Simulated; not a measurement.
A slab with vacuum along the third vector:

```
CELL_PARAMETERS angstrom
      4.09047     0.00000     0.00000
     -2.04524     3.54245     0.00000
      0.00000     0.00000    26.50000
ATOMIC_POSITIONS crystal
  Al 0.66667 0.33333 0.31360
  Ni 0.33333 0.66667 0.34504
  Al 0.00000 0.00000 0.37059
  Ni 0.66667 0.33333 0.40647
  Al 0.33333 0.66667 0.43747
  Ni 0.00000 0.00000 0.46740
  Al 0.66667 0.33333 0.50000
  Ni 0.33333 0.66667 0.53260
  Al 0.00000 0.00000 0.56253
  Ni 0.66667 0.33333 0.59353
  Al 0.33333 0.66667 0.62941
  Ni 0.00000 0.00000 0.65496
  Al 0.66667 0.33333 0.68640
```

Model: 13-atom slab, Al7Ni6, 10.0 Å thick at the start (thin: gaps and levels are the slab's own), 11x11x1 mesh, Fermi-Dirac 0.1 eV, dipole correction, all atoms relaxed; start symmetry kept, larger cells not searched; no spin (magnetic order not tried), no spin-orbit, no U.

Predict the work function of the top face from PBE.

4.24 eV
